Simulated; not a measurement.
Structure of amorphous alumina (Al₃₂O₄₈) (periodic cell):

```
CELL_PARAMETERS angstrom
      9.66070     0.00000     0.00000
      0.00000     9.66070     0.00000
      0.00000     0.00000     9.66070
ATOMIC_POSITIONS crystal
  Al 0.54416 0.76945 0.47034
  Al 0.33592 0.97058 0.44962
  Al 0.76925 0.63939 0.63492
  Al 0.78871 0.90533 0.72558
  Al 0.38078 0.23985 0.22078
  Al 0.94802 0.40871 0.55037
  Al 0.33665 0.60882 0.70842
  Al 0.39242 0.49209 0.42175
  Al 0.56761 0.96141 0.20292
  Al 0.82643 0.46228 0.07838
  Al 0.57730 0.37533 0.64630
  Al 0.15659 0.34507 0.77687
  Al 0.33773 0.72820 0.19995
  Al 0.08582 0.05122 0.65176
  Al 0.81669 0.81073 0.01176
  Al 0.06311 0.24477 0.08904
  Al 0.27781 0.85549 0.70923
  Al 0.36504 0.48116 0.00950
  Al 0.87314 0.01078 0.24992
  Al 0.52157 0.76043 0.95196
  Al 0.61397 0.58757 0.21337
  Al 0.09882 0.80845 0.39004
  Al 0.64482 0.26995 0.32158
  Al 0.18050 0.26339 0.44750
  Al 0.78398 0.14608 0.55542
  Al 0.56821 0.22797 0.96057
  Al 0.02783 0.96582 0.94508
  Al 0.12597 0.47948 0.24635
  Al 0.86041 0.67662 0.32945
  Al 0.01696 0.65350 0.82212
  Al 0.82424 0.38723 0.81450
  Al 0.51510 0.07428 0.74571
  O  0.78243 0.13015 0.35539
  O  0.16265 0.92271 0.53158
  O  0.17234 0.69867 0.72950
  O  0.43792 0.48516 0.59862
  O  0.69627 0.49420 0.72264
  O  0.68646 0.77727 0.89164
  O  0.20637 0.29775 0.19022
  O  0.66275 0.78091 0.60831
  O  0.54662 0.14434 0.20290
  O  0.45924 0.83938 0.11055
  O  0.73679 0.32124 0.96580
  O  0.79834 0.64588 0.13733
  O  0.29330 0.46656 0.83763
  O  0.91436 0.01955 0.60952
  O  0.74231 0.92598 0.14975
  O  0.70314 0.42119 0.22278
  O  0.52356 0.26109 0.77436
  O  0.04656 0.46979 0.69556
  O  0.50531 0.92611 0.37813
  O  0.90862 0.51946 0.91258
  O  0.25031 0.57535 0.12806
  O  0.39891 0.74937 0.82366
  O  0.00539 0.06675 0.11945
  O  0.85931 0.28516 0.66624
  O  0.67182 0.04199 0.66356
  O  0.98131 0.39973 0.15259
  O  0.47029 0.35891 0.32937
  O  0.21990 0.44519 0.41356
  O  0.00454 0.29318 0.42391
  O  0.51635 0.58958 0.04385
  O  0.24781 0.85159 0.29766
  O  0.67609 0.69928 0.35189
  O  0.29946 0.13907 0.37663
  O  0.52994 0.05083 0.92669
  O  0.04915 0.63749 0.32244
  O  0.00631 0.78034 0.98077
  O  0.89608 0.74154 0.71497
  O  0.37396 0.73921 0.55793
  O  0.64810 0.28082 0.50797
  O  0.85353 0.55764 0.49016
  O  0.17434 0.21860 0.63375
  O  0.44613 0.63193 0.31687
  O  0.85699 0.97345 0.88934
  O  0.08443 0.24797 0.91071
  O  0.92954 0.86136 0.34390
  O  0.15215 0.97331 0.80748
  O  0.42915 0.31526 0.04736
  O  0.38373 0.99971 0.64199
```

Methods: PBE, scalar-relativistic without spin-orbit coupling; r2SCAN, scalar-relativistic without spin-orbit coupling; HSE06, scalar-relativistic without spin-orbit coupling. Neutral PBE cell, which sets geometry, pressure and energy: sampling: a 2×2×2 Γ-centred mesh; Fermi-Dirac width 0.02 eV; no spin polarisation. Exact exchange is cut at the faces of this 10 Å cell, which leaves hybrid gaps a finite-size error.

The cell was made by melting and quenching with the CHGNet potential and then relaxed with DFT. O atoms were pushed apart under 1.9 Å during the dynamics, to hinder bonds among them. The hot cell started wider than the set density and was brought back towards it in steps. It is the lowest in DFT energy of 2 quenches. It is a model cell: composition and starting density were chosen by hand, and all elements were melted together. No dispersion term was used. A short ab initio anneal came between quench and relaxation. Its density started from a set value of 3.05 and ended at 3.00 g/cm³. Cooling (nominally 83 K/ps over its main leg) ran many orders faster than in experiment, which tends to leave more defects and strain. Values belong to this one cell and scatter from quench to quench. The volume was free in the relaxation, at fixed shape.

Q: Give the pressure, the energy against reference phases and the spacing of the highest filled and lowest empty levels.

A: 
| Property | Value |
|---|---|
| Pressure on a 2×2×2 Γ-centred mesh | 0.06 GPa |
| Largest force and stress component on that mesh (the relaxation ran on the zone centre alone) | 0.04 eV/Å and 4.1 GPa |
| Energy relative to corundum (lowest mix at this level among the phases computed, not always the ambient ones) | 0.181 eV/atom |
| Level gap on a 2×2×2 Γ-centred mesh (PBE) | 3.28 eV |
| Level gap at the zone centre (PBE) | 3.28 eV |
| Level gap at the zone centre (r2SCAN) | 3.90 eV |
| Level gap at the zone centre (HSE06) | 4.97 eV |
| Distance between the nearest levels spread over more than a fifth of the atoms or a third of the atoms of their main element (six at least) (PBE, zone centre) | 3.80 eV |

Q: At PBE and the zone centre, how localised are the states just below and above the Fermi level (participation number: the atoms over which a state spreads)?

A: The highest filled state is spread over 4.1 atoms' worth, largest on O75, with weights by element (charge in smoothed Voronoi cells) O 0.95, Al 0.05. The lowest empty state is spread over 68.0 atoms' worth, largest on O55, with weights by element (charge in smoothed Voronoi cells) O 0.58, Al 0.42.

At PBE the levels at the filled edge of the gap are localised (band-tail or defect states), and the nearest spread-out levels lie 3.8 eV apart at the zone centre.

Neighbours within Al-Al 2.66 Å, Al-O 2.32 Å, O-O 1.58 Å count as bonded. Two cations that share two anions don't count as bonded, nor two that share one unless they lie closer than Al-Al 2.59 Å.
